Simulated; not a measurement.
We consider L1₂ (Cu3Au-type) Pt3Co, described by B3LYP (VWN-RPA form) (PAW).

From the output:

```
WARN output.stress: scf.exx.energy_threshold = 1e-6 eV is looser than the 4e-8 eV advised for a stress under a hybrid functional (1e-8 eV for each atom of the …
Crystal: 4 atoms, lattice volume = 64.469 Å³
Basis set: ecut = 460 eV, 1419 PW (Γ), exchange–correlation on 60×60×60 points (8 copies of the dense FFT grid, shifted against one another)
Bands: 44, of which v1, the nominal top of the filled ones, is band 36 counted from 1 (35 counted from 0)
Symmetry: 48 space group operations
Space group: Pm-3m (ITA 221), of the structure as read, at distance tolerance 4.0e-5 Å
k-points: 35 of 512
Initial density: superposition of atomic densities (chi_scale 0.1, normalization cell)
Functional: x = 0.1 slater + 0.9 b88, c = 0.19 vwn_rpa + 0.81 lyp, warm-up for x = 0.08 slater + 0.72 b88 + 0.2 exact, c = 0.19 vwn_rpa + 0.81 lyp
spin=Collinear: Kerker preconditioning applied to the charge; magnetization (m = ρ↑ − ρ↓) channel mixes plain (no charge-response kernel on spin).
SCF 1 converged in 30 iterations: F = -42743.971216 eV  dr2 = 1.43e-11
Crystal: 4 atoms, lattice volume = 64.469 Å³
Initial density: handed on by an earlier stage of this run
Functional: x = 0.08 slater + 0.72 b88 + 0.2 exact, c = 0.19 vwn_rpa + 0.81 lyp
spin=Collinear: Kerker preconditioning applied to the charge; magnetization (m = ρ↑ − ρ↓) channel mixes plain (no charge-response kernel on spin).
  ...
Crystal: 4 atoms, lattice volume = 64.469 Å³
spin=Collinear: Kerker preconditioning applied to the charge; magnetization (m = ρ↑ − ρ↓) channel mixes plain (no charge-response kernel on spin).
SCF 14 converged in 8 iterations: F = -42742.396852 eV  dr2 = 1.73e-10
Crystal: 4 atoms, lattice volume = 64.469 Å³
spin=Collinear: Kerker preconditioning applied to the charge; magnetization (m = ρ↑ − ρ↓) channel mixes plain (no charge-response kernel on spin).
SCF 15 converged in 8 iterations: F = -42742.398446 eV  dr2 = 2.67e-10
Crystal: 4 atoms, lattice volume = 64.469 Å³
spin=Collinear: Kerker preconditioning applied to the charge; magnetization (m = ρ↑ − ρ↓) channel mixes plain (no charge-response kernel on spin).
Crystal: 4 atoms, lattice volume = 64.469 Å³
spin=Collinear: Kerker preconditioning applied to the charge; magnetization (m = ρ↑ − ρ↓) channel mixes plain (no charge-response kernel on spin).
SCF 17 converged in 18 iterations: F = -42742.401758 eV  dr2 = 3.94e-12
hybrid outer 16: dexx = +3.452e-4 eV, tail = inf eV, magnetization grown 1.0023 times (not accepted), Δε = 1.21e-1 eV (about 3.01e-2 eV left of the loop's levels)
Crystal: 4 atoms, lattice volume = 64.469 Å³
spin=Collinear: Kerker preconditioning applied to the charge; magnetization (m = ρ↑ − ρ↓) channel mixes plain (no charge-response kernel on spin).
SCF 18 converged in 2 iterations: F = -42742.401759 eV  dr2 = 1.69e-10
Magnetization: 3.4536 μB (37.2268 up, 33.7732 down)
Free energy (F): -42742.401759 eV
Internal energy: -42742.395834 eV  (E = F + TS)
E sigma→0 (E₀):  -42742.398797 eV
Fermi energy:    18.808668 eV
--- Forces (eV/Å), atoms counted from 1 ---
  atom   1  Co    -0.00000000     0.00000000     0.00000000
  atom   2  Pt     0.00000000    -0.00000000     0.00000000
  atom   3  Pt     0.00000000    -0.00000000    -0.00000000
  atom   4  Pt     0.00000000    -0.00000000     0.00000000
--- Stress (GPa, compression-positive) ---
       -7.535926      -0.000000       0.000000
       -0.000000      -7.535926       0.000000
       -0.000000       0.000000      -7.535926
  P = ⅓ Tr σ = -7.5359 GPa (-75.359 kbar)
```

### Question
Write an input file that could have produced this run (the log leaves some choices open).

### Answer
Several could match; the one computed here: 
Input:
```yaml
crystal:
  lattice:
    - [4.0097447657, 0.0, 0.0]
    - [0.0, 4.0097447657, 0.0]
    - [0.0, 0.0, 4.0097447657]
  atoms:
    - { symbol: Co, position: [0.0, 0.0, 0.0], spin: 2.0 }
    - { symbol: Pt, position: [0.0, 0.5, 0.5], spin: 0.0 }
    - { symbol: Pt, position: [0.5, 0.0, 0.5], spin: 0.0 }
    - { symbol: Pt, position: [0.5, 0.5, 0.0], spin: 0.0 }
basis:
  ecutwfc: 460
  ecutrho_ratio: 4
  xc_grid: 2
kpoints:
  mp_grid: { grid: [8, 8, 8] }
hamiltonian:
  xc: b3lyp
  dispersion: none
  pseudopotentials: { kind: paw }
scf:
  occupations: { method: fermi_dirac, width: 0.05 }
  convergence: { dr2_threshold: 0.0000000004 }
output:
  forces: true
  stress: true
  eigenvalues: true
magnetization:
  spin_polarized: true
```

The cell is one volume of an energy–volume scan, off the minimum.

The PAW data were made under PBE.

Note: the cell is over a tenth larger than the published one: the level's own overestimate first of all, though another phase or state, or a fault of the published cell, is possible.

The program is a first-principles code.
